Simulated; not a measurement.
# Step by step: energy of the reaction between neutral defects in AlN (wurtzite, P6₃mc)

Consider the energy of the reaction between neutral defects in AlN (wurtzite, P6₃mc). Reaction: cell B + Al (fcc) → cell A. Negative: the products are lower in energy.

A: a supercell of 72 sites of AlN (wurtzite, P6₃mc) with Ti off the lattice sites (6 N at 2.14–2.34 Å and 6 Al at 2.28–2.46 Å); spin state with PBE: net moment 2.1 μB a cell.

B: a supercell of 72 sites of AlN (wurtzite, P6₃mc) with Ti on an Al site (4 N at 1.95–2.08 Å); an odd number of electrons; spin state with PBE: net moment 1.0 μB a cell.

Method: PAW, neutral cells at 0 K with nuclei at rest, on structures from PBE. The program runs with its default PAW set. Larger cells are relaxed from a start prepared with the learned potential CHGNet, on a coarser mesh till forces fall under 0.03 eV/Å, which some starts already meet. A dispersion term (D3(BJ), or D4 for r2SCAN) was computed beside these levels and is taken off wherever the name lacks it. Spin states are those reached from the starting moments, not proven ground states. Cell A has symmetry P3m1 within 0.02 Å and got no random move, so less symmetric positions, which may lie lower, weren't tried.

Total energies of the cells in eV, at zero smearing width. They compare only within one column; the weights balance every element.

| cell | atoms | weight | PBE |
|---|---|---|---|
| A: AlN:Ti_i | 73 | +1 | -35764.07212 |
| B: AlN:Ti_Al | 72 | −1 | -35233.72438 |
| Al (fcc) | 1 | −1 | -537.50370 |

PBE: (-35764.07212) − (-35233.72438) − (-537.50370) = 7.156 eV.

What follows from the PBE value: Per mole of the reaction as written, 7.156 eV × 96.485 = 690.4 kJ.
